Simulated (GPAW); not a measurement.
GPAW 25.7.0, DFT, PBE, plane waves, PAW datasets of gpaw-data 1.0.1: fcc Cu, atoms displaced, 4 atoms. Basis and mesh were picked for this test and aren't claimed converged.

```python
from ase import Atoms
from ase.parallel import parprint
from gpaw import GPAW

atoms = Atoms(
    'Cu4',
    cell=
    [[3.6150000, 0.0000000, 0.0000000],
     [0.0000000, 3.6150000, 0.0000000],
     [0.0000000, 0.0000000, 3.6150000]],
    scaled_positions=
    [[0.0047510, 0.9994140, 0.0013070],
     [0.9969670, 0.5008220, 0.5101350],
     [0.5106360, 0.0063280, 0.5027500],
     [0.4998450, 0.5007100, 0.0011000]],
    pbc=True)
atoms.calc = GPAW(
    mode={'name': 'pw', 'ecut': 500},
    xc='PBE',
    kpts={'size': [6, 6, 6], 'gamma': True},
    occupations={'name': 'fermi-dirac', 'width': 0.1},
    convergence={'density': 1e-05},
    maxiter=150,
    parallel={'kpt': 16, 'band': 1, 'domain': 1, 'sl_auto': False, 'augment_grids': True},
    basis='dzp',
    txt='-')
parprint('free energy', atoms.get_potential_energy(force_consistent=True))
parprint('forces', atoms.get_forces().tolist())
```

```bash
OMP_NUM_THREADS=1 mpirun -np 16 gpaw python run.py
```

The program reports k-points after symmetry: 112, bands: 31, electrons: 44, plane waves: 1222, coarse grid: 20*20*20, symmetry operations: 1.

Machine: one whole node, AMD EPYC (Zen 5), 96 cores on 1 socket, no SMT, 12 L3 cache groups.

On 16 ranks this takes 5.4 s. Each time is the median wall time of two to five repeats, run one at a time on the otherwise empty machine; start-up is included. Processes are pinned to neighbouring cores unless said otherwise. The build: conda-forge: Open MPI, OpenMP, OpenBLAS, FFTW, ScaLAPACK, ELPA; another build can shift the numbers. Scratch files lie in a memory file system.

### Question
Make this run faster without changing its result beyond 1.0 meV/atom in energy, 10 meV/Å in forces (largest component). Keep to 16 cores.

### Answer
One answer among several that fit: going from basis = dzp to basis = sz(dzp), the fastest of the measured ones that keep the result.

```diff
-    basis='dzp',
+    basis='sz(dzp)',
```

Time: 5.4 s to 4.2 s (1.3× as fast). About half of the gain is in set-up and other work outside the cycle, 1.6 s to 1.0 s, since the smaller basis makes the starting LCAO step cheaper. The rest is in the self-consistency cycle, 2.6 s to 2.0 s, which takes 19 iterations instead of 25. These two results differ by: energy under 0.001 meV/atom, forces (largest component) 0.49 meV/Å. Others tried: basis = not set (4.9 s). Launch, exit and the like take 1.2 s of the 4.2 s.
